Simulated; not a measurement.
## Computed paths: interstitial H in Ga2S3 (Cc), charge state +1

Defect migration in Ga2S3 (Cc): interstitial H, charge state +1. The numbers are results of PBE, PAW (plane waves to 420 eV), not measurements.

80-site cell at the relaxed PBE lattice, the Γ point alone, smearing 0.01 eV, spin-restricted, no finite-size correction. No zero-point or tunnelling terms. The charge state is imposed; whether it is stable for some Fermi level was not computed. Sites that were not tried may lie lower.

Barriers: single points on a 2×2×2 k-point mesh shifted by half a step at the bands' geometries.

```json
[
 {"Route": "H moves alone to another site", "Start site over the lowest site run (eV)": "0.00", "Hop (Å)": "1.18", "Forward barrier (eV)": "0.14", "Backward barrier (eV)": "0.12", "Neighbours at the start": "S at 1.40 Å", "Neighbours at the saddle": "S at 1.60, S at 1.74 Å", "Saddle order": "not checked", "Forward, on the band's own sampling (eV)": "0.14"},
 {"Route": "H moves alone to another site", "Start site over the lowest site run (eV)": "0.00", "Hop (Å)": "2.70", "Forward barrier (eV)": "0.52", "Backward barrier (eV)": "0.49", "Neighbours at the start": "S at 1.40 Å", "Neighbours at the saddle": "S at 1.36 Å", "Saddle order": "not checked", "Forward, on the band's own sampling (eV)": "0.52"},
 {"Route": "H moves alone to another site", "Start site over the lowest site run (eV)": "0.03", "Hop (Å)": "1.70", "Forward barrier (eV)": "0.60", "Backward barrier (eV)": "0.06", "Neighbours at the start": "S at 1.38 Å", "Neighbours at the saddle": "S at 1.53, S at 1.86 Å", "Saddle order": "not checked", "Forward, on the band's own sampling (eV)": "0.60"},
 {"Route": "H moves alone to another site", "Start site over the lowest site run (eV)": "0.00", "Hop (Å)": "2.05", "Forward barrier (eV)": "0.87", "Backward barrier (eV)": "0.30", "Neighbours at the start": "S at 1.40 Å", "Neighbours at the saddle": "S at 1.63, S at 1.79 Å", "Saddle order": "not checked", "Forward, on the band's own sampling (eV)": "0.89"}
]
```

Paths come from nudged elastic bands with a climbing image. Of the routes that converged and passed our checks, the lowest saddle point lies 0.14 eV above the lowest of the sites run (H moves alone to another site); other sites, such as split forms, and other routes may lie lower. 

The whole set of runs took about 5 core-hours (a rough figure).
